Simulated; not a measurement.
The parent structure is Sc in the hcp (Mg type) structure (space group P6_3/mmc, No. 194).

```
Sc
1.0
    3.31943     0.00000     0.00000
   -1.65971     2.87471     0.00000
    0.00000     0.00000     5.16637
Sc
2
Cartesian
  0.00000   1.91647   3.87478
  1.65971   0.95824   1.29159
```

Cartesian axes are those of the cell as printed.

Level of theory: DFT with PBE, PAW potentials and a 420 eV plane-wave cutoff, spin-orbit coupling left out.

Strains are applied to the cell and any free atomic positions relax; under biaxial strain the out-of-plane vector relaxes too.

One change was made to it. Results:

| quantity | base | after |
|---|---|---|
| pressure (mean of the normal stresses, compression positive) | 0.0 GPa | -1.7 GPa |
| band gap | zero | zero |

**Question.** Which change produced these results?
(A) isotropic strain +1.10 %
(B) isotropic strain −0.62 %
(C) biaxial strain +0.68 %, plane normal [001], relaxed out of plane
(D) biaxial strain −2.29 %, plane normal [001], relaxed out of plane
(E) tensor shear ε_xz = −0.65 %

**Answer.** A, isotropic strain +1.10 %. For comparison, the pressure in the other runs: tensor shear ε_xz = −0.65 % gives 0.0 GPa; biaxial strain −2.29 %, plane normal [001], relaxed out of plane gives 2.0 GPa; isotropic strain −0.62 % gives 1.0 GPa; biaxial strain +0.68 %, plane normal [001], relaxed out of plane gives -0.5 GPa.

Without a gap, meshes like the base's 16×16×9 leave anisotropic stresses uncertain by several tenths of a GPa, and small strain energies with them. No phonon test of stability was made. All final runs are without spin polarisation.
